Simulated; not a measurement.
We look at the formation energy of the neutral H_i + N_O in TiO2 (anatase, I4₁/amd). Reaction: 36 TiO2 (anatase) + 1/2 H2 (gas) + 1/2 N2 (gas) → cell A + 1/2 O2 (gas).

Cell A: a supercell of 108 sites of TiO2 (anatase, I4₁/amd) with N on an O site (1 H at 1.03 Å and 3 Ti at 2.01–2.07 Å); H off the lattice sites (1 N at 1.03 Å); the closest two of these centres are 1.0 Å apart; spin state with PBE: run without spin, k-point mesh 2×2×3.
```yaml
crystal:
  lattice:
    - [11.39714, 0.00000, 0.00000]
    - [0.00000, 11.39714, 0.00000]
    - [0.00000, 0.00000, 9.69870]
  atoms:
    - { symbol: Ti, position: [0.00087, 0.00000, 0.00080] }
    - { symbol: Ti, position: [0.99926, 0.16689, 0.25098] }
    - { symbol: O, position: [0.99853, 0.00000, 0.20848] }
    - { symbol: O, position: [0.99918, 0.16713, 0.45729] }
    - { symbol: O, position: [0.00187, 0.16470, 0.04515] }
    - { symbol: O, position: [0.16582, 0.16868, 0.29317] }
    - { symbol: Ti, position: [0.16598, 0.16660, 0.49970] }
    - { symbol: Ti, position: [0.16705, 0.00000, 0.74995] }
    - { symbol: O, position: [0.16820, 0.16602, 0.70544] }
    - { symbol: O, position: [0.16758, 0.00000, 0.95635] }
    - { symbol: O, position: [0.16565, 0.00000, 0.54245] }
    - { symbol: O, position: [0.00060, 0.00000, 0.79368] }
    - { symbol: Ti, position: [0.99625, 0.33017, 0.99828] }
    - { symbol: Ti, position: [0.99806, 0.50000, 0.24969] }
    - { symbol: O, position: [0.99171, 0.33259, 0.20683] }
    - { symbol: O, position: [0.99914, 0.50000, 0.45917] }
    - { symbol: N, position: [0.02954, 0.50000, 0.03951] }
    - { symbol: O, position: [0.16553, 0.50000, 0.29543] }
    - { symbol: Ti, position: [0.16514, 0.50000, 0.50120] }
    - { symbol: Ti, position: [0.16717, 0.33244, 0.74986] }
    - { symbol: O, position: [0.16552, 0.50000, 0.70875] }
    - { symbol: O, position: [0.16814, 0.32402, 0.95374] }
    - { symbol: O, position: [0.16643, 0.33339, 0.54354] }
    - { symbol: O, position: [0.99925, 0.33010, 0.79176] }
    - { symbol: Ti, position: [0.99625, 0.66983, 0.99828] }
    - { symbol: Ti, position: [0.99926, 0.83311, 0.25098] }
    - { symbol: O, position: [0.99171, 0.66741, 0.20683] }
    - { symbol: O, position: [0.99918, 0.83287, 0.45729] }
    - { symbol: O, position: [0.00187, 0.83530, 0.04515] }
    - { symbol: O, position: [0.16582, 0.83132, 0.29317] }
    - { symbol: Ti, position: [0.16598, 0.83340, 0.49970] }
    - { symbol: Ti, position: [0.16717, 0.66756, 0.74986] }
    - { symbol: O, position: [0.16820, 0.83398, 0.70544] }
    - { symbol: O, position: [0.16814, 0.67598, 0.95374] }
    - { symbol: O, position: [0.16643, 0.66661, 0.54354] }
    - { symbol: O, position: [0.99925, 0.66990, 0.79176] }
    - { symbol: Ti, position: [0.33376, 0.00000, 0.00021] }
    - { symbol: Ti, position: [0.33308, 0.16672, 0.25026] }
    - { symbol: O, position: [0.33122, 0.00000, 0.20739] }
    - { symbol: O, position: [0.33274, 0.16655, 0.45635] }
    - { symbol: O, position: [0.33606, 0.16613, 0.04418] }
    - { symbol: O, position: [0.49939, 0.16647, 0.29382] }
    - { symbol: Ti, position: [0.49927, 0.16645, 0.50023] }
    - { symbol: Ti, position: [0.50039, 0.00000, 0.75038] }
    - { symbol: O, position: [0.50043, 0.16672, 0.70678] }
    - { symbol: O, position: [0.50078, 0.00000, 0.95667] }
    - { symbol: O, position: [0.49903, 0.00000, 0.54384] }
    - { symbol: O, position: [0.33395, 0.00000, 0.79392] }
    - { symbol: Ti, position: [0.33169, 0.33226, 0.99933] }
    - { symbol: Ti, position: [0.33177, 0.50000, 0.25106] }
    - { symbol: O, position: [0.33329, 0.33373, 0.20583] }
    - { symbol: O, position: [0.33276, 0.50000, 0.45676] }
    - { symbol: O, position: [0.32350, 0.50000, 0.04239] }
    - { symbol: O, position: [0.49892, 0.50000, 0.29306] }
    - { symbol: Ti, position: [0.49916, 0.50000, 0.50012] }
    - { symbol: Ti, position: [0.50040, 0.33335, 0.74952] }
    - { symbol: O, position: [0.50236, 0.50000, 0.70606] }
    - { symbol: O, position: [0.49973, 0.33506, 0.95696] }
    - { symbol: O, position: [0.49924, 0.33329, 0.54358] }
    - { symbol: O, position: [0.33437, 0.33455, 0.79212] }
    - { symbol: Ti, position: [0.33169, 0.66774, 0.99933] }
    - { symbol: Ti, position: [0.33308, 0.83328, 0.25026] }
    - { symbol: O, position: [0.33329, 0.66627, 0.20583] }
    - { symbol: O, position: [0.33274, 0.83345, 0.45635] }
    - { symbol: O, position: [0.33606, 0.83387, 0.04418] }
    - { symbol: O, position: [0.49939, 0.83353, 0.29382] }
    - { symbol: Ti, position: [0.49927, 0.83355, 0.50023] }
    - { symbol: Ti, position: [0.50040, 0.66665, 0.74952] }
    - { symbol: O, position: [0.50043, 0.83328, 0.70678] }
    - { symbol: O, position: [0.49973, 0.66494, 0.95696] }
    - { symbol: O, position: [0.49924, 0.66671, 0.54358] }
    - { symbol: O, position: [0.33437, 0.66545, 0.79212] }
    - { symbol: Ti, position: [0.66698, 0.00000, 0.00017] }
    - { symbol: Ti, position: [0.66622, 0.16669, 0.25019] }
    - { symbol: O, position: [0.66476, 0.00000, 0.20575] }
    - { symbol: O, position: [0.66566, 0.16654, 0.45707] }
    - { symbol: O, position: [0.66808, 0.16729, 0.04328] }
    - { symbol: O, position: [0.83178, 0.16476, 0.29472] }
    - { symbol: Ti, position: [0.83228, 0.16594, 0.50012] }
    - { symbol: Ti, position: [0.83368, 0.00000, 0.75096] }
    - { symbol: O, position: [0.83264, 0.16643, 0.70699] }
    - { symbol: O, position: [0.83377, 0.00000, 0.95665] }
    - { symbol: O, position: [0.83286, 0.00000, 0.54383] }
    - { symbol: O, position: [0.66695, 0.00000, 0.79367] }
    - { symbol: Ti, position: [0.66437, 0.33376, 0.00049] }
    - { symbol: Ti, position: [0.66511, 0.50000, 0.25088] }
    - { symbol: O, position: [0.66568, 0.33323, 0.20730] }
    - { symbol: O, position: [0.66587, 0.50000, 0.45629] }
    - { symbol: O, position: [0.66550, 0.50000, 0.04451] }
    - { symbol: O, position: [0.83276, 0.50000, 0.29308] }
    - { symbol: Ti, position: [0.83312, 0.50000, 0.49997] }
    - { symbol: Ti, position: [0.83373, 0.33333, 0.74855] }
    - { symbol: O, position: [0.83333, 0.50000, 0.70620] }
    - { symbol: O, position: [0.83425, 0.33906, 0.95849] }
    - { symbol: O, position: [0.83181, 0.33325, 0.54388] }
    - { symbol: O, position: [0.66722, 0.33222, 0.79504] }
    - { symbol: Ti, position: [0.66437, 0.66624, 0.00049] }
    - { symbol: Ti, position: [0.66622, 0.83331, 0.25019] }
    - { symbol: O, position: [0.66568, 0.66677, 0.20730] }
    - { symbol: O, position: [0.66566, 0.83346, 0.45707] }
    - { symbol: O, position: [0.66808, 0.83271, 0.04328] }
    - { symbol: O, position: [0.83178, 0.83524, 0.29472] }
    - { symbol: Ti, position: [0.83228, 0.83406, 0.50012] }
    - { symbol: Ti, position: [0.83373, 0.66667, 0.74855] }
    - { symbol: O, position: [0.83264, 0.83357, 0.70699] }
    - { symbol: O, position: [0.83425, 0.66094, 0.95849] }
    - { symbol: O, position: [0.83181, 0.66675, 0.54388] }
    - { symbol: O, position: [0.66722, 0.66778, 0.79504] }
    - { symbol: H, position: [0.11985, 0.50000, 0.03216] }
```

Reference: TiO2 (anatase, I4₁/amd), 108 atoms in the cell, a perfect crystal on lattice vectors that match the other cells'; spin state with PBE: run without spin, k-point mesh 2×2×3 on the run's own vectors.

Reference: an isolated O2 molecule (triplet) in a box of 11 × 11 × 13 Å.

Reference: an isolated H2 molecule (singlet) in a box of 11 × 11 × 13 Å.

Reference: an isolated N2 molecule (singlet) in a box of 11 × 11 × 13 Å.

Plane-wave PAW calculations with the program, its default PAW set, cutoff 420 eV. The structures are at rest with PBE, within the held lattices. Neutral cells; Fermi-Dirac smearing of at most 0.05 eV in the solids, energies taken to zero width. Larger cells are relaxed from a start prepared with the learned potential CHGNet, on a coarser mesh till forces fall under 0.03 eV/Å, which some starts already meet. A dispersion term (D3(BJ), or D4 for r2SCAN) was computed beside these levels and is taken off wherever the name lacks it. Static lattices, no vibrational contributions. No structure search was made; lower ones may exist. No correction for cell size. Mesh and cell size may move defect energies by 0.1 eV or more. The value holds for the reservoirs listed; other chemical potentials shift it. Cell A has symmetry Pm and got no random move, so less symmetric positions, which may lie lower, weren't tried.

Task: Give the value at the level PBE.

Result: 3.09 eV, for 36 TiO2 (anatase) + 1/2 H2 (gas) + 1/2 N2 (gas) → cell A + 1/2 O2 (gas).
